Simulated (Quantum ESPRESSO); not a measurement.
A user runs Quantum ESPRESSO on ZrAg₂ (I4/mmm, 3 atoms in the cell) and asks whether the run is sound. The aim is a self-consistent single point with DFT, LDA (PZ), plane waves, PSlibrary PAW (LDA) pseudopotentials.

Input:

```fortran
&control
   calculation = 'scf'
   prefix = 'zrag2'
   outdir = './work'
   pseudo_dir = './'
   tprnfor = .true.
   tstress = .true.
/
&system
   ibrav = 7
   celldm(1) = 6.6959421664
   celldm(3) = 2.542753447312
   nat = 3
   ntyp = 2
   ecutwfc = 55
   ecutrho = 330
   occupations = 'smearing'
   smearing = 'gauss'
   degauss = 0.0073499
/
&electrons
   conv_thr = 1.0d-2
   mixing_beta = 0.3
/
ATOMIC_SPECIES
Zr    91.2240  Zr.pz-spn-kjpaw_psl.1.0.0.UPF
Ag   107.8682  Ag.pz-n-kjpaw_psl.1.0.0.UPF
ATOMIC_POSITIONS crystal
Zr    0.0000000000    0.0000000000    0.0000000000
Ag    0.0000000000    0.6724900000    0.6724900000
Ag    0.0000000000    0.3275100000    0.3275100000
K_POINTS automatic
13 13 13  0 0 0
```

Output, abridged:

```
     file Zr.pz-spn-kjpaw_psl.1.0.0.UPF: wavefunction(s)  4S 4P renormalized
     file Ag.pz-n-kjpaw_psl.1.0.0.UPF: wavefunction(s)  5S 5P 4D renormalized
     G-vector sticks info
     --------------------
     sticks:   dense  smooth     PW     G-vecs:    dense   smooth      PW
   [... lines left out ...]

     ./Ag.pz-n-kjpaw_psl.1.0.0.UPF
     Pseudo is Projector augmented-wave + core cor, Zval = 11.0
     Shape of augmentation charge: PSQ
     Using radial grid of 1237 points,  6 beta functions with:
     Q(r) pseudized with 0 coefficients

     atomic species   valence    mass     pseudopotential
     Zr               12.00    91.22400     Zr( 1.00)
     Ag               11.00   107.86820     Ag( 1.00)

     16 Sym. Ops., with inversion, found

   Cartesian axes

     site n.     atom                  positions (alat units)
         1        Zr     tau(   1) = (   0.0000000   0.0000000   0.0000000  )
         2        Ag     tau(   2) = (   0.0000000   0.0000000   1.7099763  )
         3        Ag     tau(   3) = (   0.0000000   0.0000000   0.8327772  )

     number of k points=   196  Gaussian smearing, width (Ry)=  0.0073

     Number of k-points >= 100: set verbosity='high' to print them.

     Dense  grid:    38665 G-vectors     FFT dimensions: (  60,  60,  60)

     Smooth grid:    21009 G-vectors     FFT dimensions: (  45,  45,  45)

     Initial potential from superposition of free atoms

     starting charge      33.9976, renormalised to      34.0000
     Self-consistent Calculation

     iteration #  1     ecut=    55.00 Ry     beta= 0.30

     Threshold (ethr) on eigenvalues was too large:
     Diagonalizing with lowered threshold

     total energy              =    -990.23863619 Ry
     estimated scf accuracy    <       0.09661693 Ry

     iteration #  2     ecut=    55.00 Ry     beta= 0.30

     total energy              =    -990.24824883 Ry
     estimated scf accuracy    <       0.01377521 Ry

     iteration #  3     ecut=    55.00 Ry     beta= 0.30
     End of self-consistent calculation

     Number of k-points >= 100: set verbosity='high' to print the bands.

     the Fermi energy is    13.7511 ev

!    total energy              =    -990.24853588 Ry
     estimated scf accuracy    <       0.00265944 Ry
     smearing contrib. (-TS)   =      -0.00060809 Ry
     internal energy E=F+TS    =    -990.24792779 Ry

     convergence has been achieved in   3 iterations

     Forces acting on atoms (cartesian axes, Ry/au):

     atom    1 type  1   force =    -0.00000000    0.00000000    0.00000000
     atom    2 type  2   force =     0.00000000    0.00000000    0.00577936
     atom    3 type  2   force =     0.00000000    0.00000000   -0.00577936

     Total force =     0.008173     Total SCF correction =     0.056828
     SCF correction compared to forces is large: reduce conv_thr to get better values

          total   stress  (Ry/bohr**3)                   (kbar)     P=     -160.75
  -0.00110928  -0.00000000  -0.00000000         -163.18       -0.00       -0.00
  -0.00000000  -0.00110928   0.00000000           -0.00     -163.18        0.00
  -0.00000000   0.00000000  -0.00105968           -0.00        0.00     -155.88

   JOB DONE.
```

**Question.** Is this run sound? If not, what is wrong?

**Answer.** The run is not sound. The fault is a convergence threshold that is too loose. A loop that stops early leaves an energy error of second order in the density error, but errors of first order in forces and stress. To fix it, tighten the threshold. The run converged in 3 iterations without an error; against the sound input the free energy goes up by 3.5 meV/atom, the pressure goes from -8.44 to -16.07 GPa and the largest force goes from 0.009 to 0.149 eV/Å. The full log also holds: “SCF correction compared to forces is large: reduce conv_thr to get better values”.

An input that runs soundly differs in these lines (not the only fix; some lines may just follow from the change or write a value another way):
```diff
-   conv_thr = 1.0d-2
+   conv_thr = 1.0d-10
```

With that input, the run converged in 13 iterations: free energy E − TS -13473.0283 eV; Fermi level (on the code's own zero) 13.71 eV; pressure -8.44 GPa; largest force (vector length) 0.009 eV/Å (DFT, LDA (PZ), plane waves, PSlibrary PAW (LDA) pseudopotentials).

On the sound input: the starting cell comes from a database of computed structures (which also holds hypothetical and non-ambient phases and stackings), without a prior relaxation at this level. With a pressure of about -8 GPa the cell is away from its equilibrium volume at this level.
